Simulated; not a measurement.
Band offsets of Ge less Si at a (001) junction, both in the diamond structure, with Ge strained in the plane to the lattice of Si, plain interfaces, from a 6/4 superlattice relaxed at PBE. Every level ran on that geometry; hybrids on coarser meshes.

Values marked by level come from PBE (plane waves to 420 eV, PAW); HSE06 (plane waves to 420 eV, PAW); HSE06 with spin-orbit coupling (plane waves to 420 eV, PAW). Geometries and values that name no level are of the first. Values not marked SOC have no spin–orbit coupling; PBE gaps are too small against experiment. Its k-point mesh 8×8×1, Fermi–Dirac width 0.01 eV. HSE06 ran on meshes of its own (5×5×4, 4×4×1, 4×4×3); its edges and gaps are taken over the mesh and over extra points off it, mostly where PBE has its edges.

```csv
level,valence offset (eV),conduction offset (eV),alignment
HSE06,+0.93,+0.20,type II
HSE06+SOC,+1.01,+0.20,type II
```

Problem. Why is there no PBE row?

Solution. PBE closes the gap, or all but closes it, in a layer or in the superlattice, so band counts don't tell its edges and its line-up can't be trusted.
